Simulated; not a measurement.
Consider NaCl in the rock salt structure (space group Fm-3m, No. 225; a = 5.696 Å). Axes: x, y, z lie along the cube axes.

Computed with PBE/PAW, scalar-relativistic without spin-orbit coupling.

It is then changed as follows: the cell is stretched by 1.00 % along z with no lateral relaxation; the atoms relax in the strained cell.

Q: Predict the stress tensor and what it implies for the stiffness.

A: Stress of the strained cell less that of the base (GPa, compression positive):
```
  -0.12    0.00    0.00
   0.00   -0.12    0.00
   0.00    0.00   -0.44
```

Then −Δσ_ii/ε with ε = 0.0100 gives relaxed-ion elastic constants: C33 ≈ 44 GPa.

Whether these cells are dynamically stable was not tested.
